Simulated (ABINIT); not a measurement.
Worked example: self-consistent single point of GaP (R3m, 2 atoms in the cell) in ABINIT.

Computed with PBE, PAW (JTH v2.0 PBE PAW) (plane waves; ABINIT).

```
CELL_PARAMETERS angstrom
      0.00000     2.73318     2.73318
      2.73318     0.00000     2.73318
      2.73318     2.73318     0.00000
ATOMIC_POSITIONS crystal
  Ga 0.00528 0.00528 0.00528
  P  0.25000 0.25000 0.25000
```

Reference input (self-consistent single point, DFT, PBE, plane waves, PAW (JTH v2.0 PBE PAW)): pseudos = [Ga.GGA_PBE-JTH.xml, P.GGA_PBE-JTH.xml]; ecut = 21 Ha; pawecutdg = 42 Ha; pawxcdev = 0; occopt = 3; tsmear = 0.02 eV; ngkpt = 4 4 4; nshiftk = 1; shiftk = 0 0 0; potentials = JTH v2.0 PBE PAW; nband = 14; kptopt = 1. This run's input differs from it in these lines:

```diff
@@ -27,3 +27,3 @@
 nstep 50
-tolvrs 1.0e-12
+toldfe 3.7e-05
 prtwf 0
```

Output (repeated stretches shortened):

```
--- !BeginCycle
solver: {iscf: 17, nstep: 50, nline: 4, wfoptalg: 10, }
tolerances: {toldfe: 3.70E-05, }
...

     iter   Etot(hartree)      deltaE(h)  residm     nres2
 ETOT  1  -85.706521467721    -8.571E+01 1.038E-01 4.274E+00
 ETOT  2  -85.769374123752    -6.285E-02 3.647E-03 4.869E-01
 ETOT  3  -85.769057582276     3.165E-04 3.200E-04 5.521E-02
 ETOT  4  -85.769136535383    -7.895E-05 1.528E-04 7.182E-03
 ETOT  5  -85.769155695468    -1.916E-05 3.437E-05 1.552E-03
 ETOT  6  -85.769183326133    -2.763E-05 2.377E-05 4.870E-05
 At SCF step    6, etot is converged :
  for the second time, diff in etot=  2.763E-05 < toldfe=  3.700E-05

 Cartesian components of stress tensor (hartree/bohr^3)
  sigma(1 1)= -7.18139636E-05  sigma(3 2)= -3.11172892E-05
  sigma(2 2)= -7.18139636E-05  sigma(3 1)= -3.11172892E-05
  sigma(3 3)= -7.18139636E-05  sigma(2 1)= -3.11172892E-05

 ----iterations are completed or convergence reached----

 reduced coordinates (array xred) for    2 atoms
       0.005281000032      0.005281000032      0.005281000032
       0.250000001088      0.250000001088      0.250000001088
 cartesian forces (eV/Angstrom) at end:
    1     -0.31873220605802    -0.31873220605802    -0.31873220605802
    2      0.31873220605802     0.31873220605802     0.31873220605802
 frms,max,avg= 3.1873221E-01 3.1873221E-01  -2.946E-03 -2.946E-03 -2.946E-03 e/A
   [... lines left out ...]
 Fermi (or HOMO) energy (hartree) =   0.22269   Average Vxc (hartree)=  -0.34092
 Fermi (or HOMO) energy (eV) =   6.05959   Average Vxc (eV)=  -9.27690
   [... lines left out ...]
'-kT*entropy'       :  5.64476815589744E-16
total_energy        : -8.57680045449822E+01
total_energy_eV     : -2.33386609457974E+03
...

-Cartesian components of stress tensor (GPa)         [Pressure=  2.1128E+00 GPa]
- sigma(1 1)= -2.11283940E+00  sigma(3 2)= -9.15502102E-01
- sigma(2 2)= -2.11283940E+00  sigma(3 1)= -9.15502102E-01
- sigma(3 3)= -2.11283940E+00  sigma(2 1)= -9.15502102E-01

 Calculation completed.
```

The run converged in 6 iterations. Against the reference run the free energy hardly moves (within 1 meV/atom), the pressure goes from 2.30 to 2.11 GPa, the largest force hardly changes (0.547 to 0.552 eV/Å) and the gap on the mesh stays at 1.508 eV.

The starting cell has typed, rounded lattice constants, without a prior relaxation at this level. Its lattice was rescaled by up to half a per cent. One atom was moved a little off its site on purpose.
